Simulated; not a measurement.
The reference is Ir in the fcc (Cu type) structure (space group Fm-3m, No. 225; a = 3.872 Å; relaxed with 0.1 eV smearing). Axes: x, y, z lie along the cube axes.

Method: PBE, PAW, cutoff 420 eV, no spin-orbit coupling.

For the base:

```
Quantity                         Value
-----------------------------  -------
Pressure                       0.0 GPa
Shortest interatomic distance  2.738 Å
```

Now apply this change: the cell is compressed by 3.00 % along z with no lateral relaxation; the atoms relax in the strained cell.

Q: What does the calculation give for the pressure, energy relative to the base and shortest interatomic distance after the change?

A: The pressure (mean of the normal stresses, compression positive) goes from zero to 11.6 GPa; the energy goes up by 25 meV/atom; the shortest interatomic distance drops by 0.041 Å, from 2.738 Å to 2.697 Å.

No phonon test of stability was made. The final runs are not spin-polarised.
